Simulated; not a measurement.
**InAs under a change: x(Al) = 0.75, 8 atoms, Cm**

Take InAs in the zinc blende structure (space group F-43m, No. 216; a = 6.0869 Å) as the base.

The other end (x = 1) is AlAs in the zinc blende structure (space group F-43m, No. 216): 22.84 Å³/atom, gap 1.34 eV.

The change: a fraction x = 0.75 of the In sites is given to Al, ordered in a cell of 8 atoms (starting symmetry Cm) and fully relaxed.

Calculations: PBEsol, PAW, 420 eV (no spin-orbit coupling). Settings: 9×9×5 k-points, 0.05 eV Fermi–Dirac smearing, for the changed cell.

- Density = 4.28 g/cm³ (base 5.59 g/cm³)
- Band gap = 1.16 eV (base zero)
- Gap character (in this cell's own zone, which can be folded) = direct at Γ
- Electron mass (principal values) = 0.077, 0.082, 0.086 mₑ (at Γ)
- Valence-band top at Γ (three highest levels, from the VBM) = 0.00, -0.09, -0.16 eV
- Mixing energy = +0.01 eV/atom (to 0.01 eV only: unlike meshes or grids)
- Deviation of the volume from the linear (Vegard-type) interpolation = -0.6 %
- Mean first-shell distances = In–As 2.604 Å (end compound 2.636 Å), Al–As 2.467 Å (end compound 2.457 Å)

Final structure:

```
Al3InAs4
1.0
    6.76903    -2.04042     0.00000
    6.76903     2.04042     0.00000
   -1.22888     0.00000     6.96284
As In Al
4 1 3
Cartesian
  3.72477   0.00000   3.05396
  9.71214   0.00000   6.50302
  0.03977   0.00000   4.68258
  7.45210   0.00000   1.43044
 12.30010   0.00000   6.95487
  6.15207   0.00000   3.48456
  9.87418   0.00000   1.77531
  2.44446   0.00000   5.18874
```

Each cell is one ordered arrangement of few atoms, which overstates ordering effects compared with a random alloy. Effective masses come from finite differences of ±0.01 Å⁻¹. No phonon test of stability was made. All final runs are without spin polarisation. A zero or small gap of InAs can be the functional's error rather than a property of the material. Labels are those of the standard path for the cell's own space group.
